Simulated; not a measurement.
Results of PBEsol (plane waves, PAW) for baddeleyite TiO2 (model structure) (like a known high-pressure phase).

Numerical settings: plane-wave cutoff 500 eV, 6×6×6 k mesh, gaussian smearing 0.02 eV, no spin polarisation, scalar-relativistic PAW data made under PBE.

Cell (relaxed at this level):

TiO$_{2}$ has the monoclinic space group P2₁/c (No. 14), Pearson symbol mP12. Conventional cell: a = 4.7803 Å, b = 4.8615 Å, c = 5.0020 Å, α = γ = 90.00°, β = 100.05°. Ti on 4e is coordinated by 7 O at 1.866–2.185 Å. O1 on 4e sees 3 Ti at 1.866–2.020 Å. O2 on 4e is surrounded by 4 Ti at 1.996–2.185 Å. (Neighbours: up to the widest gap in distance over summed covalent radii, below 1.35, at either atom; cation-cation and far metal-metal contacts left out.)

**Question.** Predict the band gap.

**Answer.** 
* **band gap**: 2.25 eV (on the SCF k mesh)

The computed numbers hold no vibrational or temperature effects.

A model structure was made by putting elements into a prototype or built by hand; it is no filed structure, need not be a known phase, and can be a saddle point held by its symmetry.

The program is a code for electronic structure.
